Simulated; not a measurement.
Step 4 of the relaxation of Fe on the Si site in beta Si3N4, charge +1: positions (Å) and forces (eV/Å). The numbers are results of PBE, PAW (plane waves to 420 eV), not measurements. 2×2×2 shifted k-points, spin-polarised from a moment of 1 μB. The relaxation began from the geometry relaxed at the charge before, with small random moves.

```
84
Lattice="7.6637 0.0000 0.0000 0.0000 13.2739 0.0000 0.0000 0.0000 8.7798" Properties=species:S:1:pos:R:3:forces:R:3 pbc="T T T"
Fe     0.2088     2.7158     0.7300    0.0935   -0.0299    0.0068
Si     1.4514     5.5251     0.7304    0.1212   -0.0127    0.0100
Si     1.6004     8.1932     2.1959   -0.0294   -0.0254    0.0248
Si     2.2238    11.7076     0.7300   -0.0061    0.0122    0.0118
Si     2.4595     1.1199     2.1897   -0.1010    0.0132    0.0067
Si     3.6315     3.9489     2.1975   -0.3094    0.0162    0.0274
Si     4.0499     9.3224     0.7306   -0.0049   -0.0093    0.0013
Si     5.2098    12.1108     0.7315    0.0750   -0.1558   -0.0259
Si     5.4096     1.5233     2.2173   -0.0054   -0.0811   -0.0180
Si     6.0239     5.1182     0.7295   -0.0381    0.0464    0.0044
Si     6.2732     7.7968     2.1984   -0.0057    0.0875    0.0286
Si     7.4378    10.5812     2.1938   -0.0132   -0.0028    0.0016
N      0.0226     4.4482     0.7308   -0.0739    0.0390   -0.0088
N     -0.0095     8.8513     2.1926    0.0252   -0.0257   -0.0086
N      1.0100     2.1356     2.2274   -0.0280    0.0993   -0.0437
N      1.3790    11.2741     2.1941    0.0072    0.0181   -0.0020
N      1.4272     6.4425     2.1985   -0.0197    0.0062   -0.0194
N      2.4147     0.1801     0.7299   -0.0002   -0.0108    0.0026
N      2.4441     8.6286     0.7312    0.0170    0.0002   -0.0061
N      2.8205     4.4586     0.7303    0.1005   -0.0941   -0.0045
N      3.8113     2.2155     2.1848    0.1735   -0.0319    0.0217
N      3.8334    11.0499     0.7302   -0.0310    0.0542    0.0046
N      4.8563     8.8132     2.1946    0.0017   -0.0083   -0.0221
N      5.2290     4.6377     2.1943    0.0220    0.0086    0.0268
N      5.2345    13.0691     2.1964    0.0175    0.0902   -0.0066
N      6.2457     6.8358     0.7302   -0.0091   -0.0630   -0.0087
N      6.2434     1.9928     0.7305   -0.0647   -0.0552    0.0023
N      6.6294    11.0935     0.7303   -0.0151    0.0166    0.0116
Si     0.1739     2.6899     3.6739    0.2323    0.0505    0.0497
Si     1.3990     5.4836     3.6602    0.0997    0.0179    0.0139
Si     1.5988     8.1803     5.1208   -0.0109   -0.0388   -0.0083
Si     2.2218    11.7162     3.6582   -0.0108   -0.0151    0.0154
Si     2.4204     1.1514     5.1205   -0.0312   -0.0031   -0.0015
Si     3.6289     3.9469     5.1199   -0.3081   -0.0110   -0.0089
Si     4.0468     9.3234     3.6580   -0.0032   -0.0167    0.0206
Si     5.2132    12.1071     3.6613    0.0476   -0.1068    0.0390
Si     5.4036     1.5329     5.1207   -0.0732   -0.1742    0.0109
Si     6.0652     5.1019     3.6600    0.0791    0.1658   -0.0453
Si     6.2720     7.7931     5.1195   -0.0071    0.0798    0.0033
Si     7.4397    10.5761     5.1204   -0.0115   -0.0001   -0.0032
N      0.0134     4.4212     3.6390   -0.1799   -0.0249    0.0014
N     -0.0089     8.8474     5.1198    0.0262   -0.0192    0.0048
N      0.9978     2.1704     5.1202   -0.0469    0.0723    0.0024
N      1.3777    11.2746     5.1199    0.0089    0.0247    0.0033
N      1.4214     6.4339     5.1214   -0.0256   -0.0231    0.0084
N      2.4072     0.1900     3.6597    0.0090    0.0144   -0.0222
N      2.4430     8.6279     3.6591    0.0141   -0.0011   -0.0166
N      2.8141     4.4565     3.6545    0.0696   -0.0838    0.0140
N      3.8009     2.2134     5.1204    0.1772    0.0006   -0.0013
N      3.8309    11.0527     3.6582   -0.0208    0.0473   -0.0198
N      4.8561     8.8133     5.1201   -0.0040    0.0067   -0.0017
N      5.2317     4.6338     5.1204    0.0045    0.0047    0.0010
N      5.2369    13.0711     5.1211    0.0079    0.0702   -0.0073
N      6.2496     6.8337     3.6565   -0.0227   -0.0804    0.0023
N      6.2453     2.0002     3.6632    0.0312   -0.0140   -0.0057
N      6.6299    11.0883     3.6579   -0.0153    0.0153   -0.0098
Si     0.1753     2.6928     6.5663    0.1883   -0.0034   -0.0497
Si     1.3994     5.4827     6.5832    0.0956    0.0617   -0.0561
Si     1.6006     8.1954     8.0456   -0.0251   -0.0433   -0.0216
Si     2.2219    11.7145     6.5820    0.0048    0.0071   -0.0239
Si     2.4580     1.1200     8.0500   -0.0606   -0.0002   -0.0048
Si     3.6292     3.9470     8.0423   -0.2655    0.0206   -0.0135
Si     4.0470     9.3227     6.5825    0.0035   -0.0057   -0.0114
Si     5.2139    12.1063     6.5803    0.0428   -0.0984   -0.0362
Si     5.4101     1.5220     8.0237    0.0038   -0.0696    0.0051
Si     6.0650     5.1028     6.5808    0.0381    0.1601    0.0424
Si     6.2733     7.7968     8.0413   -0.0229    0.0877   -0.0128
Si     7.4388    10.5812     8.0476   -0.0415   -0.0019   -0.0156
N      0.0122     4.4229     6.6037   -0.1498   -0.0269   -0.0019
N     -0.0100     8.8512     8.0486    0.0383   -0.0197    0.0042
N      1.0108     2.1365     8.0121   -0.0367    0.1088    0.0481
N      1.3798    11.2727     8.0462    0.0069    0.0206    0.0056
N      1.4299     6.4443     8.0428   -0.0350   -0.0264    0.0241
N      2.4072     0.1889     6.5807    0.0045    0.0151    0.0192
N      2.4426     8.6294     6.5819    0.0128   -0.0025    0.0209
N      2.8127     4.4539     6.5850    0.0592   -0.0753    0.0033
N      3.8122     2.2140     8.0555    0.1379   -0.0259   -0.0200
N      3.8317    11.0522     6.5829   -0.0284    0.0405    0.0161
N      4.8555     8.8120     8.0466    0.0055   -0.0036    0.0102
N      5.2263     4.6383     8.0455    0.0450    0.0139   -0.0254
N      5.2354    13.0684     8.0447    0.0165    0.0819    0.0239
N      6.2480     6.8345     6.5832   -0.0103   -0.0837    0.0015
N      6.2461     2.0001     6.5780    0.0484   -0.0016   -0.0027
N      6.6307    11.0882     6.5832   -0.0111    0.0100    0.0137
```

The cell's energy here lies 0.031 eV above the relaxed end, reached after 6 steps.
